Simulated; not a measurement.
Rutile NiF2 was calculated with r²SCAN (PAW).

Numerical settings: plane-wave cutoff 560 eV, 8×8×12 k mesh (along the axes of the cell as run), Fermi–Dirac smearing 0.01 eV, spin-polarised with parallel moments, scalar-relativistic PAW data made under PBE.

Shape and atoms are relaxed at each volume.

Pressure at four volumes; x = ln(V/11.058 Å³). One pressure is withheld.

| V (Å³/atom) | x | P (GPa) |
|---|---|---|
| 10.616 | -0.0408 | 5.67 |
| 11.058 | 0.0000 | 0.00 |
| 11.279 | 0.0198 | -2.38 |
| 11.501 | 0.0393 | ? |

Pass a parabola P(x) through the three rows shown, estimate the bulk modulus and its pressure derivative near zero pressure, and predict the withheld pressure.

Slopes between the rows: (0.00 − (5.67))/(0.0000 − (-0.0408)) = -138.97 and (-2.38 − (0.00))/(0.0198 − (0.0000)) = -120.20 GPa. Their difference over the span 0.0606 is c = 18.77/0.0606 = 309.7 GPa, so P(x) = 5.67 + (-138.97)(x − (-0.0408)) + 309.7 (x − (-0.0408))(x − (0.0000)). At the middle row B = −dP/dx = −[-138.97 + 309.7 × 0.0408] = 126.3 GPa, and B′ = dB/dP = 2c/B = 4.9. At x = 0.0393 the parabola gives -4.49 GPa; the run gives -4.49 GPa. The Birch–Murnaghan fit to the energies at all volumes has B0 = 126 GPa and B′ = 4.8.

Note: the magnetic order was assumed, not searched for or taken from measurement; without U or exact exchange, gaps and moments of open d shells tend to come out too small.

The program is a first-principles code.
